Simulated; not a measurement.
Results of PBE (PAW) for MgCO₃ (R-3c, No. 167).

Numerical settings: plane-wave cutoff 500 eV, scalar-relativistic PAW data made under PBE.

Computed at the level's own relaxed cell.

Q: Give the computed equilibrium volume per atom, equilibrium lattice constant a and c axis length.

A: 
- equilibrium volume per atom = 9.66 Å³/atom
- equilibrium lattice constant a = 4.687 Å
- c axis length = 15.228 Å

Cost on a shared machine: around 2.5 core-minutes (rough).

The program is a code for electronic structure.
